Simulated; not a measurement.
# Thickness series in BeO

Take BeO in the wurtzite structure (space group P6_3mc, No. 186) as the base.

```yaml
crystal:
  lattice:
    - [2.69049, 0.00000, 0.00000]
    - [-1.34524, 2.33003, 0.00000]
    - [0.00000, 0.00000, 4.36988]
  atoms:
    - { symbol: Be, position: [0.66667, 0.33333, 0.00145] }
    - { symbol: Be, position: [0.33333, 0.66667, 0.50145] }
    - { symbol: O, position: [0.66667, 0.33333, 0.62375] }
    - { symbol: O, position: [0.33333, 0.66667, 0.12375] }
```

Cartesian axes are those of the cell as printed.

Free-standing slabs (4 atom(s) a layer) normal to the y axis with 15 Å of vacuum; in-plane cell held at bulk, atoms relaxed.

All numbers come from r2SCAN, without spin-orbit coupling.

Computed cases, in order: 1 layer; 2 layers; 3 layers; 4 layers.

**Question.** Between which two neighbouring cases does the gap turn between direct and indirect?

**Answer.** Between 2 layers (6.13 eV, direct at Γ) and 3 layers (6.33 eV, indirect, Γ–X (20 % along) → Γ). The whole series: 1 layer: 6.15 eV, direct at Γ; 2 layers: 6.13 eV, direct at Γ; 3 layers: 6.33 eV, indirect, Γ–X (20 % along) → Γ; 4 layers: 6.39 eV, indirect, Γ–X (30 % along) → Γ. The structure changes too: on relaxation the slabs of 1 and 2 layers flatten into weakly buckled sheets, which in the 2-layer slab are no longer bonded to each other, while those of 3 and 4 layers keep a stronger, wurtzite-like corrugation at the surface. The turn is therefore not an effect of thickness alone.

No phonon test of stability was made. k-point labels follow each cell's own Brillouin zone.
